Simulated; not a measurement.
The parent structure is Ca2FeH6 (space group Fm-3m, No. 225; non-magnetic; a cell from a computed database, its experimental status unchecked).

```xyz
9
Lattice="0.0000 3.4646 3.4646 3.4646 0.0000 3.4646 3.4646 3.4646 0.0000" Properties=species:S:1:pos:R:3 pbc="T T T"
Ca     1.7323     1.7323     1.7323
Ca     5.1969     5.1969     5.1969
Fe     0.0000     0.0000     0.0000
H      1.5880     3.4646     3.4646
H      5.3412     3.4646     3.4646
H      3.4646     1.5880     3.4646
H      3.4646     5.3412     3.4646
H      3.4646     3.4646     1.5880
H      3.4646     3.4646     5.3412
```

Cartesian axes are those of the cell as printed.

The values are results of Kohn–Sham DFT with the PBEsol functional, run with PAW and 420 eV plane waves, spin-orbit coupling left out, not measurements.

Now apply this change: uniaxial strain ε_yy = +0.86 %, all other strain components held at zero, atoms relaxed at fixed cell.

Question: Predict the stress tensor and what it implies for the stiffness.

Answer: Stress of the strained cell less that of the base (GPa, compression positive):
```
  -0.23    0.00    0.00
   0.00   -1.19    0.00
   0.00    0.00   -0.23
```

Then −Δσ_ii/ε with ε = 0.0086 gives relaxed-ion elastic constants: C22 ≈ 139 GPa.

No phonon test of stability was made. Starting moments died away, wholly or in part, for the base; another magnetic solution may exist. All final runs are without spin polarisation.
